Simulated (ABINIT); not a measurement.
Input and output of a zone-centre phonon calculation for Mg2Sn (Fm-3m, 3 atoms in the cell) (ABINIT).

Method: PBE, norm-conserving pseudopotentials (PseudoDojo nc-sr-05 PBE standard) (plane waves; ABINIT).

The input file:

```
# Mg2Sn, PseudoDojo nc-sr-05 PBE standard
pp_dirpath "./"
pseudos "Mg.upf, Sn.upf"
acell 4.7657017153 4.7657017153 4.7657017153 Angstrom
rprim
        -0.0000000000    0.7071067812    0.7071067812
         0.7071067812   -0.0000000000    0.7071067812
         0.7071067812    0.7071067812    0.0000000000
natom 3
ntypat 2
znucl 12 50
typat 1 1 2
xred
         0.2500000000    0.2500000000    0.2500000000
         0.7500000000    0.7500000000    0.7500000000
         0.0000000000    0.0000000000    0.0000000000
ecut 84 Ry
ixc 11
occopt 3
tsmear 0.00036749
nband 23
kptopt 1
ngkpt 4 4 4
nshiftk 1
shiftk 0 0 0
istwfk *1
nstep 60
tolvrs1 1.0e-16
ndtset 2
prtwf1 1
getwfk2 1
kptopt2 2
nqpt2 1
qpt2 0 0 0
tolvrs2 1.0e-09
rfphon2 1
asr 0
prtvol 1
```

Output, abridged:

```
--- !BeginCycle
solver: {iscf: 7, nstep: 60, nline: 4, wfoptalg: 0, }
tolerances: {tolvrs: 1.00E-16, }
...

     iter   Etot(hartree)      deltaE(h)  residm     vres2
 ETOT  1  -197.08833396011    -1.971E+02 6.095E-01 1.072E+02
 ETOT  2  -197.64200074729    -5.537E-01 6.120E-03 9.051E+00
 ETOT  3  -197.64345327042    -1.453E-03 1.199E-03 4.470E-01
 ETOT  4  -197.64355758047    -1.043E-04 1.503E-03 3.332E-02
 ETOT  5  -197.64355871499    -1.135E-06 7.567E-04 4.496E-03
   [... 5 lines left out ...]
 ETOT 11  -197.64355883542    -1.322E-11 4.721E-05 1.133E-12
 ETOT 12  -197.64355883543    -8.697E-12 1.357E-04 1.004E-14
 ETOT 13  -197.64355883542     1.404E-11 4.567E-05 1.837E-16
 ETOT 14  -197.64355883541     5.741E-12 1.293E-04 1.676E-18
 At SCF step   14       vres2   =  1.68E-18 < tolvrs=  1.00E-16 =>converged.

 Cartesian components of stress tensor (hartree/bohr^3)
  sigma(1 1)= -5.51385788E-05  sigma(3 2)=  0.00000000E+00
  sigma(2 2)= -5.51385788E-05  sigma(3 1)=  0.00000000E+00
  sigma(3 3)= -5.51385788E-05  sigma(2 1)=  0.00000000E+00

 ----iterations are completed or convergence reached----

 reduced coordinates (array xred) for    3 atoms
       0.250000000000      0.250000000000      0.250000000000
       0.750000000000      0.750000000000      0.750000000000
       0.000000000000      0.000000000000      0.000000000000
 cartesian forces (eV/Angstrom) at end:
    1     -0.00000000000000    -0.00000000000000     0.00000000000000
    2     -0.00000000000000     0.00000000000000     0.00000000000000
   [... lines left out ...]
 Fermi (or HOMO) energy (hartree) =   0.12050   Average Vxc (hartree)=  -0.33117
total_energy        : -1.97643558835413E+02
-Cartesian components of stress tensor (GPa)         [Pressure=  1.6222E+00 GPa]
 Unit cell volume ucvol=  5.1649031E+02 bohr^3
   [... lines left out ...]
   [... 6 lines left out ...]

  Phonon wavevector (reduced coordinates) :  0.00000  0.00000  0.00000
 Phonon energies in Hartree :
  -1.222234E-04 -1.222234E-04 -1.222234E-04  8.744912E-04  8.744912E-04
   8.744912E-04  9.738599E-04  9.738599E-04  9.738599E-04
 Phonon frequencies in cm-1    :
- -2.682493E+01 -2.682493E+01 -2.682493E+01  1.919286E+02  1.919286E+02
-  1.919286E+02  2.137375E+02  2.137375E+02  2.137375E+02

 Calculation completed.
```

The ground-state run converged in 14 iterations. The 4×4×4 k-mesh is coarse, and the results aren't converged with it: at 3×3×3 the free energy is -5377.75 eV and the pressure 1.31 GPa. The frequencies may shift on a denser mesh, too.

Summary of the result:
| Quantity | Result |
|---|---|
| Free energy E − TS | -5378.16 eV |
| Fermi level (on the code's own zero) | 3.28 eV |
| Pressure | 1.62 GPa |
| Zone-centre frequencies (cm⁻¹; negative means imaginary; no sum rule applied, so the three acoustic modes miss their exact value of zero, which is no sign of instability; no electric-field response, so no LO–TO splitting) | -27, -27, -27, 192, 192, 192, 214, 214, 214 |

The starting cell has typed, rounded lattice constants, without a prior relaxation at this level. Its lattice was rescaled by up to half a per cent.

Cost on one core of a shared machine: roughly 10 min.
